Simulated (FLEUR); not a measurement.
**Worked example: self-consistent single point of KCl (I4mm, 2 atoms in the cell) in FLEUR**

Method: FLEUR with PBE, all-electron FLAPW (FLEUR), scalar-relativistic valence.

This input was run:

Input of the input generator:

```
KCl FLAPW
&input film=f /
0.0000000000 5.9253590960 5.9253590960
5.9253590960 0.0000000000 5.9253590960
5.9253590960 5.9253590960 0.0000000000
1.0
1.0 1.0 1.0

2
19 0.0079730000 0.0079730000 -0.0079730000
17 0.5000000000 0.5000000000 0.5000000000

&comp jspins=1 /
&kpt div1=3 div2=3 div3=3 /
&end /
```

```xml
<?xml version="1.0" encoding="UTF-8" standalone="no"?>
<fleurInput fleurInputVersion="0.39">
   <comment>
      KCl FLAPW                                                                                           
   </comment>
   <calculationSetup>
      <cutoffs Kmax="3.8" Gmax="15.2" GmaxXC="15.2" numbands="0"/>
      <scfLoop itmax="80" minDistance="0.00001" maxIterBroyd="99" imix="Anderson" alpha="0.05" precondParam="0.0" spinf="2.0"/>
      <coreElectrons ctail="T" frcor="F" kcrel="0" coretail_lmax="0"/>
      <xcFunctional name="pbe" relativisticCorrections="F"/>
      <magnetism jspins="1"/>
      <soc l_soc="F" theta="0.0" phi="0.0" spav="F"/>
      <expertModes spex="0" secvar="F"/>
      <geometryOptimization l_f="T" forcealpha="1.0" forcemix="BFGS" epsdisp="0.00001" epsforce="0.00001"/>
      <ldaU l_linMix="F" mixParam="0.05" spinf="1.0"/>
   </calculationSetup>
   <cell>
      <bzIntegration valenceElectrons="16.0" mode="hist" fermiSmearingEnergy="0.00073499">
         <kPointListSelection listName="default-1"/>
         <!-- k-points included here -->
         <xi:include xmlns:xi="http://www.w3.org/2001/XInclude" href="kpts.xml"> </xi:include>
      </bzIntegration>
      <!-- symmetry operations included here -->
      <xi:include xmlns:xi="http://www.w3.org/2001/XInclude" href="sym.xml"> </xi:include>
      <bulkLattice scale="1.0">
         <bravaisMatrix>
            <row-1>    0.0000000000000000     5.9253590960000002     5.9253590960000002</row-1>
            <row-2>    5.9253590960000002     0.0000000000000000     5.9253590960000002</row-2>
            <row-3>    5.9253590960000002     5.9253590960000002     0.0000000000000000</row-3>
         </bravaisMatrix>
      </bulkLattice>
   </cell>
   <atomSpecies>
      <species name="Potassium (K)" element="K" atomicNumber="19">
         <mtSphere radius="2.68" gridPoints="925" logIncrement="0.013"/>
         <atomicCutoffs lmax="10" lnonsphr="8"/>
         <electronConfig flipSpins="F">
            <coreConfig>(1s1/2) (2s1/2) (2p1/2) (2p3/2)</coreConfig>
            <valenceConfig>(3s1/2) (3p1/2) (3p3/2) (4s1/2)</valenceConfig>
            <stateOccupation state="(4s1/2)" spinUp="0.5" spinDown="0.5"/>
         </electronConfig>
         <energyParameters s="4" p="4" d="3" f="4"/>
         <lo type="SCLO" l="0" n="3" eDeriv="0"/>
         <lo type="SCLO" l="1" n="3" eDeriv="0"/>
      </species>
      <species name="Chlorine (Cl)" element="Cl" atomicNumber="17">
         <mtSphere radius="2.15" gridPoints="741" logIncrement="0.016"/>
         <atomicCutoffs lmax="8" lnonsphr="6"/>
         <electronConfig flipSpins="F">
            <coreConfig>(1s1/2) (2s1/2) (2p1/2) (2p3/2)</coreConfig>
            <valenceConfig>(3s1/2) (3p1/2) (3p3/2)</valenceConfig>
            <stateOccupation state="(3p1/2)" spinUp="0.8333333333333" spinDown="0.8333333333333"/>
            <stateOccupation state="(3p3/2)" spinUp="1.6666666666667" spinDown="1.6666666666667"/>
         </electronConfig>
         <energyParameters s="3" p="3" d="3" f="4"/>
      </species>
   </atomSpecies>
   <atomGroups>
      <atomGroup species="Potassium (K)">
         <relPos label="                   1">.0079730000 .0079730000 -.0079730000</relPos>
         <force calculate="T" relaxXYZ="TTT"/>
      </atomGroup>
      <atomGroup species="Chlorine (Cl)">
         <relPos label="                   2">1.000/2.000 1.000/2.000 1.000/2.000</relPos>
         <force calculate="T" relaxXYZ="TTT"/>
      </atomGroup>
   </atomGroups>
   <output dos="F" band="F" slice="F">
      <checks vchk="F" cdinf="F"/>
      <bandDOS minEnergy="-.5*Htr" maxEnergy="0.5*Htr" sigma="0.015" storeEVData="T"/>
      <vacuumDOS vacdos="F" integ="F" star="F" nstars="0" locx1="0.0" locy1="0.0" locx2="0.0" locy2="0.0" nstm="0" tworkf="0.0"/>
      <unfoldingBand unfoldBand="F" supercellX="1" supercellY="1" supercellZ="1"/>
      <plotting iplot="0" polar="F">
         <plot TwoD="T" vec1="  1.0  0.0  0.0" vec2="  0.0  1.0  0.0" vec3="  0.0  0.0  1.0" zero="  0.0  0.0  0.0" file="plot"/>
      </plotting>
      <chargeDensitySlicing numkpt="0" minEigenval="0.0" maxEigenval="0.0" nnne="0" pallst="F"/>
      <specialOutput eonly="F"/>
      <magneticCircularDichroism mcd="F" energyLo="-10.0" energyUp="0.0"/>
   </output>
  <!-- We include the file relax.xml here to enable relaxations (see documentation) -->
  <xi:include xmlns:xi="http://www.w3.org/2001/XInclude" href="relax.xml"> <xi:fallback/> </xi:include>
</fleurInput>
```

The program printed (abridged):

```
      Welcome to FLEUR        (www.flapw.de)
      MaX-Release 8.1          (www.max-centre.eu)

 ========== k-point set info ==========
 Selected k-point list: default-1
 k-point list type: mesh
 3 x 3 x 3
 Number of k points: 6

 ------------Calculation Setup---------------------------
           1           2           3           6
 Number of basis functions:          401
 Iteration:     1   Distance:       4.51262478 me/bohr^3
 Iteration:     2   Distance:       3.99221409 me/bohr^3
 Iteration:     3   Distance:       1.59050472 me/bohr^3
 Iteration:     4   Distance:       0.98149889 me/bohr^3
 Iteration:     5   Distance:       0.35900067 me/bohr^3
 Iteration:     6   Distance:       0.36905542 me/bohr^3
   [... 4 lines left out ...]
 Iteration:    11   Distance:       0.00159090 me/bohr^3
 Iteration:    12   Distance:       0.00031681 me/bohr^3
 Iteration:    13   Distance:       0.00004265 me/bohr^3
 Iteration:    14   Distance:       0.00004159 me/bohr^3
 Iteration:    15   Distance:       0.00000479 me/bohr^3
 Reset of history

 Run finished successfully
 Stop message:
   Structural relaxation: new displacements generated

[file out, last iteration]
             iter=     16
          p o t e n t i a l   g e n e r a t o r
[...]
          integral of pseudo charge density inside the slab=        0.000000   0.000000
     coulomb potential in the interstitial region:
          density-coulomb potential integrals
          total density-coulomb potenti    -1599.2039258347
          density-effective potential integrals for spin  1
          total density-effective poten   -1.6790133434E+03
          charge density-energy density integrals
          total charge density-energy d   -6.1704021810E+01
 Updated energy parameters for spin:           1
  Atom    1 4s branch from -0.96 to  2.04 htr. ; e_l =  0.2213
  Atom    1 4p branch from -0.30 to  2.46 htr. ; e_l =  0.3248
  Atom    1 3d branch from -9.99 to  0.70 htr. ; e_l =  0.3355
  Atom    1 4f branch from -9.99 to  2.47 htr. ; e_l =  0.5693
  Atom    1 3s branch from-12.69 to -0.96 htr. ; e_l(l -1.0077
  Atom    1 3p branch from-10.00 to -0.30 htr. ; e_l(l -0.4021
  Atom    2 3s branch from -8.94 to  0.02 htr. ; e_l = -0.4701
  Atom    2 3p branch from -6.70 to  0.63 htr. ; e_l = -0.0698
  Atom    2 3d branch from -9.99 to  1.46 htr. ; e_l =  0.2679
  Atom    2 4f branch from -9.99 to  3.83 htr. ; e_l =  0.4438
[...]
 fermi energy and band-weighting factors:
at   0.33333   0.33333   0.33333   k-weight:    0.296296
   13 eigenvalues :
   -1.007672   -0.460745   -0.400448   -0.400432   -0.393223   -0.040498   -0.018811   -0.018798
    0.252098    0.295162    0.345073    0.345078    0.378519
   [... 2 blocks of this kind left out ...]

[...]
FERMIE:
          first approx. to ef    (T=0)  :  -0.009549 htr   (energy of the highest occ. eigenvalue)
          number of occ. states  (T=0)  :         48
          first approx. to seigv (T=0)  :  -5.483782 htr
          sum of weights of occ. states :   8.000000
          sum of semicore charge        :   0.000000 e
FERHIS:  Fermi-Energy by histogram:
          bandgap                     :   0.193154 htr
          charge neutrality (T=0)     :   0.000000    (zero if the highest occ. eigenvalue is "entirely" occupied)
          no eigenvalues within 8 tkb of ef reverts to the t=0 k method.
          number of occ. states       :        48
          sum of the valence weights  :    8.000000
          entropy         :   0.000000 *kb htr/K =   0.00000 htr/K
          sum of val. single particle energies:        -5.4837820554 htr
 Direct bandgap for spin            1 :   0.19315421062489804       Htr
 at k-point            6  with k-vector    0.0000000000000000        0.0000000000000000        0.0000000000000000
          valence density: spin= 1
[...]
     l-like charge
     atom     s        p        d        f        total
 -->  1    2.00491  5.79698  0.05331  0.00654    7.86339
 -->  2    1.67043  3.87899  0.00153  0.00022    5.55122
          total charge for spin  1=   16.000000
          interst. charge =       2.585385
          mt charge=              7.863395    5.551220
          total charge  =   16.000000
          z= 19.     r(1)=  0.162701E-04     dx= 0.013000     m.t.index= 925
               n    l     j    energy       weight
               1.   0.   0.5 -129.1300      2.0000
               2.   0.   0.5  -12.6913      2.0000
               2.   1.   0.5  -10.0688      2.0000
               2.   1.   1.5   -9.9626      4.0000
          atom type    1  (spin 1)
          kinetic energy=  0.571319640006E+03     sum of the eigenvalues= -0.343630391174E+03
          0.00000001  electrons lost from core.
          z= 17.     r(1)=  0.155021E-04     dx= 0.016000     m.t.index= 741
               n    l     j    energy       weight
               1.   0.   0.5 -100.7522      2.0000
               2.   0.   0.5   -8.9436      2.0000
               2.   1.   0.5   -6.7404      2.0000
               2.   1.   1.5   -6.6781      4.0000
          atom type    2  (spin 1)
          kinetic energy=  0.444726516931E+03     sum of the eigenvalues= -0.259584673188E+03
          0.00002266  electrons lost from core.
          total charge for spin  1=   36.000000
          interst. charge =       2.585408
          mt charge=             17.863395   15.551197
          total charge  =   36.000000
          zc=    36.000000     qfix=    1.000000
     t o t a l  e n e r g y
          sum of eigenvalues =              -608.6988464177
          density-coulomb potential int    -1599.2039258347
          density-effective potential i    -1679.0133434382
          charge density-ex.-corr.energ      -61.7040218101
          el.-nucl. inter. diff. m.t.        714.3284930015
          Madelung term for atom type:        -5.1773639716
          el.-nucl. inter. diff. m.t.        546.4583366071
          Madelung term for atom type:        -6.8167174861
 ---->    total energy=                    -1063.7723987733 htr
 ---->    (input%tkb*entropy) TS=              0.0000000000 htr
 ---->    free energy=                     -1063.7723987733 htr
      extrapolation for T->0
 ---->    total electron energy=           -1063.7723987733 htr
 ***** TOTAL FORCES ON ATOMS *****
 TOTAL FORCE FOR ATOM TYPE=  1  X=  0.000   Y=  0.000   Z=  0.094
                       FX_TOT= 0.000000 FY_TOT= 0.000000 FZ_TOT=-0.001405
 TOTAL FORCE FOR ATOM TYPE=  2  X=  5.925   Y=  5.925   Z=  5.925
                       FX_TOT= 0.000000 FY_TOT= 0.000000 FZ_TOT= 0.001382
```

The run converged in 15 iterations. FLEUR gives forces in its relaxation mode, with a further iteration, so its stop message speaks of a relaxation.

The starting cell has typed, rounded lattice constants, without a prior relaxation at this level. Its lattice was rescaled by up to half a per cent. One atom was moved a little off its site on purpose. Values depend on the basis (sphere radii, cutoffs, local orbitals), which need not be converged.

Cost on one core of a shared machine: roughly 50 s.
